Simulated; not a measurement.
# S under a change: pressure 30 GPa

Start from S (space group P3_221, No. 154; a = 7.864 Å, c = 4.380 Å; a cell from a computed database, its experimental status unchecked; made of chains).

One thing is altered: a hydrostatic pressure of 30 GPa.

Calculations: r2SCAN (PAW, spin-orbit coupling left out), earlier PAW set. k-mesh 5×5×8 (Γ-centred); smearing 0.05 eV (Fermi–Dirac).

- Volume per atom: 14.73 Å³ (base 26.07 Å³)
- Density: 3.62 g/cm³ (base 2.04 g/cm³)
- Lattice parameter a: 6.133 Å (base 7.864 Å)
- c/a ratio: 0.663 (base 0.557)
- Shortest interatomic distance: 1.997 Å (base 2.063 Å)
- Enthalpy H = E + PV relative to the base's energy: +3.31 eV/atom
- Band gap: 1.32 eV (base 2.32 eV)
- Gap character: indirect, k = (0, 0, 3/8) in the run's primitive reciprocal basis → Γ–A (50 % along) (base indirect, Γ–A (67 % along) → L)
- Electron mass: 0.29 mₑ along k, 0.38 mₑ across (off the special points)

Final structure:

```
CELL_PARAMETERS angstrom
      6.13307     0.00000     0.00000
     -3.06654     5.31140     0.00000
      0.00000     0.00000     4.06918
ATOMIC_POSITIONS crystal
  S  0.14628 0.14628 0.50000
  S  0.85372 0.00000 0.16667
  S  0.00000 0.85372 0.83333
  S  0.49009 0.72028 0.71086
  S  0.27972 0.76980 0.37752
  S  0.23020 0.50991 0.04419
  S  0.72028 0.49009 0.28914
  S  0.76980 0.27972 0.62248
  S  0.50991 0.23020 0.95581
```

Load acts through the strain it causes; cell and atoms are relaxed under it. Effective masses come from finite differences of ±0.01 Å⁻¹. Along k means along the line from Γ to the band edge. Whether these cells are dynamically stable was not tested. No other phases were tried under pressure. No dispersion term is included, though the crystal is made of layers, chains or molecules, so its spacings can come out too wide. This is not the structure that S has at room temperature and ambient pressure.
